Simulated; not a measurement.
PBE against r2SCAN: WC, strain tensor (xx, yy, zz, yz, xz, xy) = (+0.63, +1.98, −2.45, −1.31, +2.41, −0.33) %

Start from WC (space group P-6m2, No. 187; a = 2.9225 Å, c = 2.8462 Å; relaxed with 0.1 eV smearing). Axes: x lies along a and z along c of the hexagonal cell.

(Cell as relaxed with PBE.)

Levels (PAW): PBE (420 eV, no spin-orbit coupling); r2SCAN (500 eV, no spin-orbit coupling).

Each level relaxes its own structure.

```json
[
 {"base": "volume per atom", "PBE": "10.53 Å³", "r2SCAN": "10.42 Å³"},
 {"base": "lattice parameter a", "PBE": "2.922 Å", "r2SCAN": "2.913 Å"},
 {"base": "band gap", "PBE": "zero", "r2SCAN": "zero"}
]
```

One thing is altered: the symmetric strain tensor [0.0063 -0.0033 0.0241; -0.0033 0.0198 -0.0131; 0.0241 -0.0131 -0.0245]; the atoms relax in the strained cell.

| quantity | PBE | r2SCAN |
|---|---|---|
| pressure (mean of the normal stresses, compression positive) | 2.9 GPa | 3.0 GPa |
| energy relative to the base (free energy F) | +54 meV/atom | +56 meV/atom |
| shortest interatomic distance | 2.146 Å | 2.139 Å |
| band gap | zero | zero |

PBE's energy relative to the base lies 2.6 meV/atom below r2SCAN's; PBE's shortest interatomic distance lies 0.0077 Å above r2SCAN's (0.4 %); the two agree on the band gap. Neither level is exact; r2SCAN is the comparison here, not a measurement.

No phonon test of stability was made. All final runs are without spin polarisation.
